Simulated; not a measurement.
A self-consistent single point of NaH (Fm-3m, 2 atoms in the cell) with the unnamed code.

Level of theory: PBE (plane waves, PAW; the unnamed code).

The change in words: lattice scaled by 0.98; kpoints.mp_grid.grid: 9 9 9 → 10 10 10. Reference geometry:
```xyz
2
Lattice="0.0000 2.4278 2.4278 2.4278 0.0000 2.4278 2.4278 2.4278 0.0000" Properties=species:S:1:pos:R:3 pbc="T T T"
Na     0.0000     0.0000     0.0000
H      2.4278     2.4278     2.4278
```

Reference input (self-consistent single point, DFT, PBE, plane waves, default PAW files): basis.ecutwfc = 420 eV; kpoints.mp_grid.grid = 9 9 9; hamiltonian.xc = pbe; hamiltonian.pseudopotentials = {kind: paw} (the program's default PAW files); scf.occupations.method = fermi_dirac; scf.occupations.width = 0.01 eV. This run's input differs from it in these lines:

Unnamed-code input:
```diff
@@ -2,5 +2,5 @@
   lattice:
-    - [0.000000, 2.427800, 2.427800]
-    - [2.427800, 0.000000, 2.427800]
-    - [2.427800, 2.427800, 0.000000]
+    - [0.000000, 2.379244, 2.379244]
+    - [2.379244, 0.000000, 2.379244]
+    - [2.379244, 2.379244, 0.000000]
   atoms:
@@ -11,3 +11,3 @@
 kpoints:
-  mp_grid: { grid: [9, 9, 9] }
+  mp_grid: { grid: [10, 10, 10] }
 hamiltonian:
```

Output, abridged:

```
SCF iter   1: F=—  HF=-1502.676260 eV  |F-HF|=—  |Δ(HF+E_count)|=         —  Δρ=5.79e-4  dr2=7.32e-5  ethr=1.77e-3  ⟨swp⟩=6.0  Hψ=2876  notcnv=0
all-band conjugate gradients solve this SCF's bands
preconditioner: auto → none
SCF iter   2: F=—  HF=-1502.676109 eV  |F-HF|=—  |Δ(HF+E_count)|=   1.51e-4  Δρ=3.68e-4  dr2=3.18e-5  ethr=7.32e-7  ⟨swp⟩=2.4  Hψ=1243  notcnv=0
SCF iter   3: F=—  HF=-1502.676146 eV  |F-HF|=—  |Δ(HF+E_count)|=   3.64e-5  Δρ=3.19e-4  dr2=1.90e-5  ethr=3.18e-7  ⟨swp⟩=2.0  Hψ=798  notcnv=0
SCF iter   4: F=—  HF=-1502.676138 eV  |F-HF|=—  |Δ(HF+E_count)|=   7.93e-6  Δρ=1.11e-4  dr2=2.28e-6  ethr=1.90e-7  ⟨swp⟩=2.0  Hψ=576  notcnv=0
SCF iter   5: F=—  HF=-1502.676137 eV  |F-HF|=—  |Δ(HF+E_count)|=   8.22e-7  Δρ=1.97e-5  dr2=1.06e-7  ethr=2.28e-8  ⟨swp⟩=2.9  Hψ=604  notcnv=0
SCF iter   6: F=-1502.676137 eV  HF=-1502.676137 eV  |F-HF|=8.42e-10  |Δ(HF+E_count)|=   1.56e-8  Δρ=1.65e-6  dr2=4.63e-10  ethr=1.00e-9  ⟨swp⟩=3.9  Hψ=1124  notcnv=0
SCF 1 converged in 6 iterations: F = -1502.676137 eV  dr2 = 4.63e-10
Free energy (F): -1502.676137 eV
Internal energy: -1502.676137 eV  (E = F + TS)
E sigma→0 (E₀):  -1502.676137 eV
Fermi energy:    2.985591 eV
--- Forces (eV/Å), atoms counted from 1 ---
  atom   1  Na    -0.00000000     0.00000000     0.00000000
  atom   2  H      0.00000000     0.00000000    -0.00000000
--- Stress (GPa, compression-positive) ---
        1.162837      -0.000000       0.000000
        0.000000       1.162837       0.000000
        0.000000       0.000000       1.162837
  P = ⅓ Tr σ = 1.1628 GPa (11.628 kbar)
  The stress holds the Pulay correction. Without it, at fixed plane waves, as pw.x and ABINIT print it: P = 1.0936 GPa
```

The run converged in 6 iterations. Against the reference run the free energy goes up by 2.0 meV/atom, the pressure goes from -0.33 to 1.16 GPa and the gap on the mesh goes from 4.039 to 3.859 eV. The gap's change isn't that of compression alone: both meshes hold Γ, but only the even one holds the zone-boundary points L and X, so the two gaps are read at different k-points.

The starting cell has typed, rounded lattice constants, without a prior relaxation at this level. Its lattice was rescaled by up to half a per cent. For this run, on top of that: lattice scaled by 0.98. The unnamed code's pressure includes its estimate of the finite-basis (Pulay) stress.
